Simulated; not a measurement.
```yaml
crystal:
  lattice:
    - [4.27009, 0.00000, 0.00000]
    - [-2.13504, 3.69801, 0.00000]
    - [0.00000, 0.00000, 41.83816]
  atoms:
    - { symbol: Sr, position: [0.00000, 0.00000, 0.00000] }
    - { symbol: Sr, position: [0.33333, 0.66667, 0.08333] }
    - { symbol: Sr, position: [0.66667, 0.33333, 0.16667] }
    - { symbol: Sr, position: [0.00000, 0.00000, 0.25000] }
    - { symbol: Sr, position: [0.33333, 0.66667, 0.33333] }
    - { symbol: Sr, position: [0.66667, 0.33333, 0.41667] }
    - { symbol: Sr, position: [0.00000, 0.00000, 0.50000] }
    - { symbol: Sr, position: [0.66667, 0.33333, 0.58333] }
    - { symbol: Sr, position: [0.33333, 0.66667, 0.66667] }
    - { symbol: Sr, position: [0.00000, 0.00000, 0.75000] }
    - { symbol: Sr, position: [0.66667, 0.33333, 0.83333] }
    - { symbol: Sr, position: [0.33333, 0.66667, 0.91667] }
```

Calculation: PBE (plane waves to 420 eV, PAW). Scalar-relativistic, without spin–orbit coupling. Its k-point mesh 27×27×4, Fermi–Dirac width 0.1 eV.

**Question.** This stack holds a planar fault. Which, and at what energy?

**Answer.** 2 × twin boundary in 3C of Sr, layers hccccchccccc; about 5 mJ/m² each.
